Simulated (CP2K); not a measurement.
## Several settings converged on Ba (Im-3m, 1 atom in the cell)

```
Ba
1.0
    4.32571     0.00000     0.00000
   -1.44190     4.07832     0.00000
   -1.44190    -2.03916     3.53193
Ba
1
Cartesian
  0.00000   0.00000   0.00000
```

Base method: PBE, GPW, DZVP-MOLOPT-SR-GTH basis, GTH-PBE potentials (GTH_POTENTIALS) (CP2K).

Base settings: CUTOFF = 500 Ry; REL_CUTOFF = 40 Ry; SMEAR/METHOD = GAUSSIAN; SIGMA = 0.1 eV; KPOINTS/SCHEME = MONKHORST-PACK 4 4 4; GAMMA_CENTERED = T; XC_FUNCTIONAL = PBE; Ba/BASIS_SET = DZVP-MOLOPT-SR-GTH-q10; Ba/POTENTIAL = GTH-PBE-q10; METHOD = GPW.

**The k-point mesh at a smearing width of 0.3 eV**

In this ladder: SIGMA = 0.3 eV. Moved along: GAMMA_CENTERED.

Only quantities that move along the ladder and can be compared are tabulated.

| KPOINTS/SCHEME | free energy less the last step's (meV/atom) | pressure (GPa) |
|---|---|---|
| MONKHORST-PACK 3 3 3 | 76.18 | 1.56 |
| MONKHORST-PACK 4 4 4 | 19.63 | 1.67 |
| MONKHORST-PACK 5 5 5 | -5.44 | 1.54 |
| MONKHORST-PACK 6 6 6 | 1.20 | 1.42 |
| MONKHORST-PACK 8 8 8 | -0.70 | 1.44 |
| MONKHORST-PACK 10 10 10 | 0.05 | 1.45 |
| MONKHORST-PACK 12 12 12 | 0.01 | 1.45 |
| MONKHORST-PACK 15 15 15 | 0.00 | 1.45 |
| MONKHORST-PACK 18 18 18 | 0.00 | 1.45 |

Coarsest KPOINTS/SCHEME that holds the free energy within 1 meV/atom of the last step, with all finer ones: MONKHORST-PACK 8 8 8; the step before is off by 1.2 meV/atom.

Coarsest KPOINTS/SCHEME that holds the pressure within 0.05 GPa of the last step, with all finer ones: MONKHORST-PACK 6 6 6; the step before is off by 0.10 GPa.

**The width of Gaussian smearing**

In this ladder: KPOINTS/SCHEME = MONKHORST-PACK 7 7 7; GAMMA_CENTERED = default.

Narrow widths need finer meshes than wide ones, so the last steps can hold mesh noise.

Only quantities that move along the ladder and can be compared are tabulated; pressure and forces are left out, as mesh noise rules them at narrow widths.

```csv
SIGMA,free energy less the last step's (meV/atom),energy extrapolated to zero width less the last step's (meV/atom)
1 eV,-369.21,7.34
0.5 eV,-74.23,11.72
0.3 eV,-15.29,4.50
0.2 eV,0.00,0.00
```

Widest SIGMA that holds the energy extrapolated to zero width within 2 meV/atom: not settled: the last two steps still differ by 4.5 meV/atom, over half the tolerance, so the ladder does not show it.

Widest SIGMA that holds the free energy within 5 meV/atom: not settled: the last two steps still differ by 15 meV/atom, over half the tolerance, so the ladder does not show it.

The extrapolation to zero width removes most of the smearing's effect on the energy.

**The width of cold smearing**

In this ladder: SMEAR/METHOD = MARZARI_VANDERBILT; KPOINTS/SCHEME = MONKHORST-PACK 7 7 7; GAMMA_CENTERED = default.

Narrow widths need finer meshes than wide ones, so the last steps can hold mesh noise.

Only quantities that move along the ladder and can be compared are tabulated; pressure and forces are left out, as mesh noise rules them at narrow widths.

| SIGMA | free energy less the last step's (meV/atom) |
|---|---|
| 1 eV | -64.85 |
| 0.5 eV | 1.67 |
| 0.3 eV | 6.02 |
| 0.2 eV | 3.90 |
| 0.1 eV | 0.20 |
| 0.05 eV | 0.00 |

Widest SIGMA that holds the free energy within 0.5 meV/atom: not settled. The steps at 0.1 and 0.05 eV agree within 0.20 meV/atom, but on one fixed mesh, whose own error at such narrow widths was not tested and can be as large as the differences between the last steps.

On the base run: the starting cell has typed, rounded lattice constants, without a prior relaxation at this level. Its lattice was rescaled by up to half a per cent. Values carry the incompleteness of an atom-centred basis. Without a gap this mesh is coarse (it stands for a supercell whose shortest vector is 17 Å).

Left out of this page: 3 runs of the series outside the window shown, repeating another row's setting, or not comparable.
